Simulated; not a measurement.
Results of r²SCAN+SOC (plane waves, PAW) for cubic perovskite LaAlO3 (cubic high-temperature phase).

Settings: plane-wave cutoff 560 eV, 10×10×10 k mesh, Fermi–Dirac smearing 0.01 eV, PAW data made under PBE.

Response to compression and expansion:

```tsv
V (Å³/atom)	P (GPa)	direct gap at Γ (eV)
10.209	14.95	4.137
10.426	9.44	4.122
10.643	4.48	4.106
10.860	0.01	4.088
11.078	-4.01	4.069
11.295	-7.65	4.048
11.512	-10.92	4.026
```

The fundamental gap (4.01 eV at the equilibrium volume, with added k points) lies elsewhere than Γ–Γ.

Note: the relaxation could not lower the start's symmetry, so the cell can be a saddle point above a distorted one.
